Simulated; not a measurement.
Data:

```yaml
crystal:
  lattice:
    - [-1.90340, 1.90340, 4.88692]
    - [1.90340, -1.90340, 4.88692]
    - [1.90340, 1.90340, -4.88692]
  atoms:
    - { symbol: Ti, position: [0.50000, 0.50000, 0.00000] }
    - { symbol: Ti, position: [0.25000, 0.75000, 0.50000] }
    - { symbol: O, position: [0.29441, 0.29441, 0.00000] }
    - { symbol: O, position: [0.04441, 0.54441, 0.50000] }
    - { symbol: O, position: [0.45559, 0.95559, 0.50000] }
    - { symbol: O, position: [0.70559, 0.70559, 0.00000] }
```

No spin polarisation.

Level of theory: PBE (PAW, without spin-orbit coupling). Settings: 12×12×12 k-points, 0.05 eV Fermi–Dirac smearing.

**Question.** Predict the width of the top valence band.

**Answer.** 0.81 eV.

**Question.** What is the computed band gap?

**Answer.** 2.13 eV.

**Question.** What is the computed smallest direct gap?

**Answer.** 2.41 eV.

**Question.** What is the computed gap character?

**Answer.** Indirect, Γ–X (87 % along) → Γ.

Load acts through the strain it causes; cell and atoms are relaxed under it. Whether these cells are dynamically stable was not tested. The final runs are not spin-polarised. The cell was made from TiO2 in the anatase structure (space group I4_1/amd, No. 141) by this change: pressure −2 GPa.
